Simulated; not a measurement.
Consider the following.

```
NbP
1.0
    3.05901     0.00000     0.00000
    0.00000     3.05901     0.00000
    0.00000     0.00000     3.05901
Nb P
1 1
Direct
  0.00000   0.00000   0.00000
  0.50000   0.50000   0.50000
```

No spin polarisation.

Calculations: PBEsol (PAW; 420 eV plane waves; scalar-relativistic without spin-orbit coupling). Γ-centred 19×19×19 mesh, Fermi–Dirac width 0.1 eV.

Problem. What is the computed pressure?

Solution. 4.3 GPa.

Problem. What is the computed band gap?

Solution. Zero.

Problem. What space group does the calculation give?

Solution. Pm-3m (No. 221).

The cells carry an imposed strain or load. No phonon test of stability was made. The final runs are not spin-polarised. The cell was made from NbP in the CsCl type structure (space group Pm-3m, No. 221; a hypothetical phase, not in the database extracts checked) by this change: isotropic strain −0.66 %.
